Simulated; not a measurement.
**GaN under load (space group Cmc2_1): band-edge transport data**

Data:

```
GaN
1.0
    3.09826     0.00000     0.00000
   -1.54913     2.77987     0.00000
    0.00000     0.00000     5.20740
Ga N
2 2
Cartesian
  0.00000   1.85947   0.00186
  1.54913   0.92040   2.60556
  0.00000   1.87232   1.95091
  1.54913   0.90755   4.55461
```

Level of theory: PBE with spin-orbit coupling, rigid bands (plane waves, PAW). Condition of this run: uniaxial stress along a of 8 GPa (compression positive) (the target of the relaxation). Geometry: cell and atoms relaxed with PBEsol, then loaded as said.

The band gap is 1.85 eV, the electron conductivity mass (300 K, dilute) is 0.198 (x), 0.195 (y), 0.171 (z) mₑ and the hole conductivity mass (300 K, dilute) is 0.32 (x), 2.4 (y), 2.3 (z) mₑ. The effective density of states N_c (300 K) is 2.0e18 cm⁻³ and the effective density of states N_v (300 K) is 3.3e19 cm⁻³. The density-of-states mass, electrons is 0.188 mₑ, the density-of-states mass, holes comes out as 1.19 mₑ and the Seebeck coefficient, n-type 1e19 cm⁻³, 300 K comes out as -108 μV/K. The best n-type power factor at 300 K for τ = 10 fs (best axis; densities from 1e16 to 1e21 cm⁻³ tried, whether or not they can be reached) is 1.84 μW/(cm·K²) at 1e19 cm⁻³, the Seebeck coefficient, p-type 1e19 cm⁻³, 300 K is 325 μV/K and the best p-type power factor at 300 K for τ = 10 fs (best axis; densities from 1e16 to 1e21 cm⁻³ tried, whether or not they can be reached) is 11.3 μW/(cm·K²) at 1e20 cm⁻³.

Rigid bands; masses and Seebeck coefficients take one relaxation time τ for all states and one kind of carrier; polarons and phonon drag are left out. Geometry: cell and atoms relaxed with PBEsol.
